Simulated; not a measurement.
Base system: ZrS2 in the CdI2 type structure (space group P-3m1, No. 164; a = 3.5781 Å, c = 5.5401 Å; layered, stacked along the Cartesian z axis). Axes: x lies along a and z along c of the hexagonal cell.

Computed with PBEsol-D3(BJ), spin-orbit coupling left out.

Strains are applied to the cell and any free atomic positions relax.

One change was made to it. Results:

The energy goes up by 7.9 meV/atom; the valence-band top at Γ (three highest levels, from the VBM) goes from 0.00, -0.35, -0.35 eV to 0.00, -0.34, -0.51 eV; the band gap increases by 0.11 eV to 0.40 eV; the hole mass changes from 0.17 mₑ along c, 2.1 mₑ across (at Γ) to 2.2 mₑ along x, 2.5 mₑ along y, 0.19 mₑ along z (at Γ).

Problem. What was done to the base?
A) uniaxial strain ε_xx = +0.50 %
B) uniaxial strain ε_xx = +3.00 %
C) uniaxial strain ε_xx = +1.50 %

Solution. B, uniaxial strain ε_xx = +3.00 %. For comparison, the band gap in the other runs: uniaxial strain ε_xx = +0.50 % gives 0.31 eV; uniaxial strain ε_xx = +1.50 % gives 0.35 eV.

Masses are band curvatures over ±0.01 Å⁻¹ around the edge. Whether these cells are dynamically stable was not tested. A zero or small gap of ZrS2 can be the functional's error rather than a property of the material.
